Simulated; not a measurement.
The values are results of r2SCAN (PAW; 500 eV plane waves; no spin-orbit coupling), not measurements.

One of the cells below gave these results:

* **Pressure**: -15.7 GPa
* **Band gap**: zero

Cell A:

```yaml
crystal:
  lattice:
    - [0.00000, 2.23115, 2.13544]
    - [2.23115, 0.00000, 2.13544]
    - [2.23115, 2.23115, 0.00000]
  atoms:
    - { symbol: C, position: [0.00000, 0.00000, 0.00000] }
    - { symbol: Ta, position: [0.50000, 0.50000, 0.50000] }
```

Cell B:

```yaml
crystal:
  lattice:
    - [3.30079, 0.00000, 0.00000]
    - [1.65039, 2.85857, 0.00000]
    - [1.65039, -0.95286, 2.49701]
  atoms:
    - { symbol: C, position: [0.00000, 0.00000, 0.00000] }
    - { symbol: Ta, position: [0.00000, 0.50000, 0.50000] }
```

Cell C:

```yaml
crystal:
  lattice:
    - [0.00000, 2.26998, 2.26998]
    - [2.26998, 0.00000, 2.26998]
    - [2.26998, 2.26998, 0.00000]
  atoms:
    - { symbol: C, position: [0.00000, 0.00000, 0.00000] }
    - { symbol: Ta, position: [0.50000, 0.50000, 0.50000] }
```

Which cell is it?

Cell C, TaC (space group Fm-3m, No. 225). The others: cell A has pressure 17.8 GPa and band gap zero; cell B has pressure -17.3 GPa and band gap zero.

All three cells are deliberately strained rock-salt TaC. Cell C is stretched equally in all directions, cell A is compressed along one cube axis with the other cell strains held at zero, and cell B is stretched in the plane normal to a body diagonal of the cube, with its height relaxed. A negative pressure means that the cell is under tension on average.
